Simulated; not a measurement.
The starting structures come from a database of crystals and need not be the phases stable at ambient conditions.

Crystal: CdGeO$_{3}$ (R-3, not sure to be the ambient phase, 10 atoms a cell, 11.9 Å³ an atom, -8 GPa in r2SCAN and -0.9 GPa in PBE); both levels run on this one cell.

Complex bands along the normal of (001) by the program (plane waves, PAW, no spin-orbit coupling). r2SCAN gives a gap of 1.96 eV and a slowest mid-gap decay of 0.171 1/Å.

Question: What does PBE give on the same cell, and what does that do to the current through 2 nm?

Answer: Gap 1.38 eV, κ = 0.136 1/Å. The mid-gap transmission through 2 nm changes by exp(2 × 20 × (0.171 − 0.136)) = a factor of 4.1 against r2SCAN.

The program is a code for electronic structure.
